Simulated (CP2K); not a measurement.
Worked example: self-consistent single point of a (100) slab of LiI (cut from a parent of space group no. 225; 4 atoms in the cell) in CP2K.

Computed with CP2K with PBE, GPW, DZVP-MOLOPT-SR-GTH basis, GTH-PBE potentials (GTH_POTENTIALS).

```xyz
4
Lattice="4.2781 0.0000 0.0000 -4.2781 4.2781 0.0000 0.0000 0.0000 17.0250" Properties=species:S:1:pos:R:3 pbc="T T T"
I      0.0000     0.0000     7.0000
I     -2.1390     2.1390    10.0250
Li     0.0000     0.0000    10.0250
Li    -2.1390     2.1390     7.0000
```

Reference input (self-consistent single point, DFT PBE, GPW, DZVP-MOLOPT-SR-GTH basis, GTH-PBE potentials (GTH_POTENTIALS)): CUTOFF = 400 Ry; REL_CUTOFF = 50 Ry; SMEAR/METHOD = FERMI_DIRAC; ELECTRONIC_TEMPERATURE = 580.23 K; KPOINTS/SCHEME = MONKHORST-PACK 4 4 1; GAMMA_CENTERED = T; XC_FUNCTIONAL = PBE; I/BASIS_SET = DZVP-MOLOPT-SR-GTH; I/POTENTIAL = GTH-PBE-q7; Li/BASIS_SET = DZVP-MOLOPT-SR-GTH; Li/POTENTIAL = GTH-PBE-q3; METHOD = GPW. This run's input differs from it in these lines:

```diff
@@ -16,3 +16,3 @@
     &MGRID
-      CUTOFF 400
+      CUTOFF 240
       REL_CUTOFF 50
```

Output, abridged:

```
 SCF WAVEFUNCTION OPTIMIZATION

  Step     Update method      Time    Convergence         Total energy    Change
     1 NoMix/Diag. 0.30E+00      -     1.91908915       -38.0090619668 -3.80E+01
     2 Broy./Diag. 0.30E+00      -     0.00882731       -37.7161156357  2.93E-01
     3 Broy./Diag. 0.30E+00      -     0.04592785       -37.7890091520 -7.29E-02
     4 Broy./Diag. 0.30E+00      -     0.00998178       -37.9740942687 -1.85E-01
     5 Broy./Diag. 0.30E+00      -     0.00998373       -38.0379876777 -6.39E-02
     6 Broy./Diag. 0.30E+00      -     0.00169883       -38.0614972831 -2.35E-02
   [... 13 lines left out ...]
    20 Broy./Diag. 0.30E+00      -     0.00002085       -38.0454946318 -5.61E-05
    21 Broy./Diag. 0.30E+00      -     0.00001010       -38.0454647426  2.99E-05
    22 Broy./Diag. 0.30E+00      -     0.00001111       -38.0454109603  5.38E-05
    23 Broy./Diag. 0.30E+00      -     0.00000090       -38.0454065023  4.46E-06
  *** SCF run converged in    23 steps ***

  Overlap energy of the core charge distribution:               0.00000000000000
  Self energy of the core charge distribution:                -62.06085419025319
  Core Hamiltonian energy:                                     10.50662415554098
  Hartree energy:                                              21.73387534274944
  Exchange-correlation energy:                                 -8.22505181034739
  Electronic entropic energy:                                  -0.00000000000000
  Fermi energy:                                                -0.02615489152601

  Total energy:                                               -38.04540650231015
  Total energy (extrapolated to T->0):                        -38.04540650231015

   [... lines left out ...]

 STRESS| Analytical stress tensor [bar]
 STRESS|                        x                   y                   z
 STRESS|      x       -2.88180620665E+03  -4.75497721483E+02  -5.57984913032E-08
 STRESS|      y       -4.75497721483E+02  -4.22805045803E+03  -5.18154967053E-08
 STRESS|      z       -5.57984913032E-08  -5.18154967053E-08  -1.30023451210E+03
 STRESS| 1/3 Trace                                            -2.80336372559E+03
```

The run converged in 23 iterations. Against the reference run the free energy drops by 9.2 meV/atom, the largest force goes from 0.304 to 0.374 eV/Å and the gap on the mesh moves little (4.115 to 4.106 eV). The unequal xx and yy stresses and the xy term are artefacts of the coarse 240 Ry grid: the slab's fourfold symmetry forbids them, and at 400 Ry they nearly vanish (xx -4278, yy -4286, xy -8 bar).

The starting cell has typed, rounded lattice constants, without a prior relaxation at this level. The slab is cut from that crystal, and its faces are unrelaxed. Its lattice was rescaled by up to half a per cent. Spin-orbit coupling is off. Spin polarisation is off, as suits this closed-shell salt; a gap of a slab can lie between surface states. Values carry the incompleteness of an atom-centred basis.
